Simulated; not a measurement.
Starting structure for a constructed model of the (0001) surface of hcp Ti, (√3x√3)R30° layer of C, one a cell, on the site that continues the host's stacking (bottom of the slab: a bare face, its two planes held).

```yaml
crystal:
  lattice:
    - [4.40796, 2.54493, 0.00000]
    - [-4.40796, 2.54493, 0.00000]
    - [0.00000, 0.00000, 29.50000]
  atoms:
    - { symbol: Ti, position: [0.33333, 0.00000, 0.27224] }
    - { symbol: Ti, position: [0.66667, 0.66667, 0.27224] }
    - { symbol: Ti, position: [0.00000, 0.33333, 0.27224] }
    - { symbol: Ti, position: [0.33333, 0.33333, 0.35108] }
    - { symbol: Ti, position: [0.66667, 0.00000, 0.35108] }
    - { symbol: Ti, position: [0.00000, 0.66667, 0.35108] }
    - { symbol: Ti, position: [0.33333, 0.00000, 0.42992] }
    - { symbol: Ti, position: [0.66667, 0.66667, 0.42992] }
    - { symbol: Ti, position: [0.00000, 0.33333, 0.42992] }
    - { symbol: Ti, position: [0.33333, 0.33333, 0.50876] }
    - { symbol: Ti, position: [0.66667, 0.00000, 0.50876] }
    - { symbol: Ti, position: [0.00000, 0.66667, 0.50876] }
    - { symbol: Ti, position: [0.33333, 0.00000, 0.58760] }
    - { symbol: Ti, position: [0.66667, 0.66667, 0.58760] }
    - { symbol: Ti, position: [0.00000, 0.33333, 0.58760] }
    - { symbol: Ti, position: [0.33333, 0.33333, 0.66644] }
    - { symbol: Ti, position: [0.66667, 0.00000, 0.66644] }
    - { symbol: Ti, position: [0.00000, 0.66667, 0.66644] }
    - { symbol: C, position: [0.33333, 0.00000, 0.72776] }
```

All values below come from PBE (plane waves to 420 eV, PAW).

Set-up: 19 atoms, 13.4 Å thick at the start; mesh 9x9x1; 0.1 eV smearing; dipole correction on; 6 atoms held, the rest relaxed; held to the start's symmetry, so lower structures may exist; no spin, no spin-orbit, no U. Held atoms (counted from 1): 1, 2, 3, 4, 5, 6.

### Question
Which atoms move most when this structure relaxes, how far, and what energy is gained?

### Answer
the energy falls by 3.08 eV; 1 C–Ti bonds formed. It is one candidate, not shown to be the stable structure of the face. Moves over a fifth of the largest (Å, atoms counted from 1):

```csv
atom,Δx,Δy,Δz
C19,0.00,0.00,-1.44
Ti13,0.00,0.00,0.30
```

Path of the relaxation:

```json
[
 {"step": "1", "E − E_final (eV)": "3.077", "largest force component (eV/Å)": "4.520"},
 {"step": "3", "E − E_final (eV)": "0.848", "largest force component (eV/Å)": "2.273"},
 {"step": "4", "E − E_final (eV)": "0.550", "largest force component (eV/Å)": "0.600"},
 {"step": "6", "E − E_final (eV)": "0.258", "largest force component (eV/Å)": "0.419"},
 {"step": "7", "E − E_final (eV)": "0.150", "largest force component (eV/Å)": "0.369"},
 {"step": "9", "E − E_final (eV)": "0.016", "largest force component (eV/Å)": "0.270"},
 {"step": "10", "E − E_final (eV)": "0.002", "largest force component (eV/Å)": "0.062"},
 {"step": "14", "E − E_final (eV)": "0.000", "largest force component (eV/Å)": "0.010"}
]
```
